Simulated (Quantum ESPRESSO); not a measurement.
# A short convergence ladder for KHgF3 (Cmmm, 5 atoms in the cell)

```
KHgF3
1.0
    3.19236    -3.19847     0.00000
    3.19236     3.19847     0.00000
    0.00000     0.00000     4.51082
K Hg F
1 1 3
Direct
  0.00000   0.00000   0.50000
  0.50000   0.50000   0.00000
  0.00000   0.50000   0.00000
  0.50000   0.00000   0.00000
  0.50000   0.50000   0.50000
```

Base method: LDA (PZ), GBRV 1.5 ultrasoft (LDA) pseudopotentials (plane waves; Quantum ESPRESSO).

Base settings: ecutwfc = 40 Ry; ecutrho = 200 Ry; occupations = fixed; potentials = {K: k_lda_v1.4.uspp.F.UPF, Hg: hg_lda_v1.uspp.F.UPF, F: f_lda_v1.4.uspp.F.UPF}; K_POINTS = automatic 3 3 3 0 0 0; nbnd = 27; conv_thr = 1e-10 Ry; mixing_beta = 0.3.

**Zone-centre phonons against the cutoff**

In this ladder: ph.x.tr2_ph = 1e-14; ph.x.fildyn = dyn.G; ph.x.epsil = true; dynmat.x.fildyn = dyn.G; dynmat.x.asr = simple. Moved along: ecutrho.

The mesh stays at the base's, so the ladder's end is converged at best in this setting alone.

Frequencies are those of the unrelaxed cell, without the LO-TO term of polar crystals. Negative values stand for imaginary frequencies: at this level and volume the atoms sit at a saddle point, held there by symmetry, and not at a minimum.

Only quantities that move along the ladder and can be compared are tabulated.

| ecutwfc | highest zone-centre frequency (cm⁻¹) | lowest optical frequency (cm⁻¹) | largest Born charge (mean of the diagonal) (e) | mean ε∞ |
|---|---|---|---|---|
| 20 Ry | 422.5 | -41.4 | 2.333 | 3.035 |
| 28 Ry | 380.9 | -82.3 | 2.511 | 3.126 |
| 40 Ry | 386.2 | -72.7 | 2.595 | 3.130 |
| 48 Ry | 386.5 | -72.5 | 2.595 | 3.131 |

Coarsest ecutwfc that holds the mean ε∞ within 0.02 of the last step, with all finer ones: 28 Ry; the step before is off by 0.096.

Coarsest ecutwfc that holds the largest Born charge (mean of the diagonal) within 0.02 e of the last step, with all finer ones: 40 Ry; the step before is off by 0.084 e.

Coarsest ecutwfc that holds the highest zone-centre frequency within 2 cm⁻¹ of the last step, with all finer ones: 40 Ry; the step before is off by 5.6 cm⁻¹.

On the base run: the starting cell comes from a database of computed structures (which also holds hypothetical and non-ambient phases and stackings), without a prior relaxation at this level. Its lattice was strained slightly, which lowers the symmetry of what is otherwise the cubic perovskite to Cmmm. In the base run, with a pressure of about -4 GPa the cell is away from its equilibrium volume at this level.
